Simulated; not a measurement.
TiPt3: response to strain

Base system: TiPt3 in the Cu3Au type structure (space group Pm-3m, No. 221; a = 3.948 Å; relaxed with 0.1 eV smearing). Axes: x, y, z lie along the cube axes.

Strains are applied to the cell and any free atomic positions relax; under biaxial strain the out-of-plane vector relaxes too.

Calculations: PBE, PAW, 420 eV (without spin-orbit coupling).

Notes on the quantities. energy relative to the base: free energy F; in-plane stress: mean in-plane stress (compression positive).

| change | ratio −ε⊥/ε∥ | energy relative to the base | in-plane stress |
|---|---|---|---|
| base | – | 0 meV/atom | – |
| biaxial strain −2.50 %, plane normal [111], relaxed out of plane | 0.72 | +31 meV/atom | +13.5 GPa |
| biaxial strain −2.00 %, plane normal [111], relaxed out of plane | 0.72 | +19 meV/atom | +10.5 GPa |
| biaxial strain −1.50 %, plane normal [111], relaxed out of plane | 0.71 | +11 meV/atom | +7.6 GPa |
| biaxial strain −1.00 %, plane normal [111], relaxed out of plane | 0.71 | +4.6 meV/atom | +4.9 GPa |
| biaxial strain −0.50 %, plane normal [111], relaxed out of plane | – | +1.1 meV/atom | +2.4 GPa |

Whether these cells are dynamically stable was not tested. The final runs are not spin-polarised.
